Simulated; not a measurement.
Start of a relaxation of InTe on InTe (InTe a predicted or substrate-bound sheet, here free):

```yaml
crystal:
  lattice:
    - [4.31236, 0.00000, 0.00000]
    - [-2.15618, 3.73461, 0.00000]
    - [0.00000, 0.00000, 32.26000]
  atoms:
    - { symbol: Te, position: [0.66667, 0.33333, 0.27898] }
    - { symbol: In, position: [0.33333, 0.66667, 0.32176] }
    - { symbol: In, position: [0.33333, 0.66667, 0.40918] }
    - { symbol: Te, position: [0.66667, 0.33333, 0.45195] }
    - { symbol: Te, position: [0.00000, 0.00000, 0.54805] }
    - { symbol: In, position: [0.66667, 0.33333, 0.59082] }
    - { symbol: In, position: [0.66667, 0.33333, 0.67824] }
    - { symbol: Te, position: [0.00000, 0.00000, 0.72102] }
```

The numbers are results of PBE (plane waves to 420 eV, PAW), not measurements. Spin–orbit coupling is left out. Its k-point mesh 9×9×1, Fermi–Dirac width 0.01 eV. A dipole correction is on.

Without a dispersion term the force test is met over a range of spacings. Held fixed: the whole cell; free forces relaxed under 0.012 eV/Å.

**Question.** What does it relax into, and how much energy is released?

**Answer.** The energy falls by 0.077 eV, and the end has space group P3m1, which the start had and the run cannot lower; the largest move of an atom within the cell is 0.574 Å (Te1).

```yaml
crystal:
  lattice:
    - [4.31236, 0.00000, 0.00000]
    - [-2.15618, 3.73461, 0.00000]
    - [0.00000, 0.00000, 32.26000]
  atoms:
    - { symbol: Te, position: [0.66667, 0.33333, 0.26118] }
    - { symbol: In, position: [0.33333, 0.66667, 0.30522] }
    - { symbol: In, position: [0.33333, 0.66667, 0.39258] }
    - { symbol: Te, position: [0.66667, 0.33333, 0.43665] }
    - { symbol: Te, position: [0.00000, 0.00000, 0.56335] }
    - { symbol: In, position: [0.66667, 0.33333, 0.60743] }
    - { symbol: In, position: [0.66667, 0.33333, 0.69478] }
    - { symbol: Te, position: [0.00000, 0.00000, 0.73882] }
```
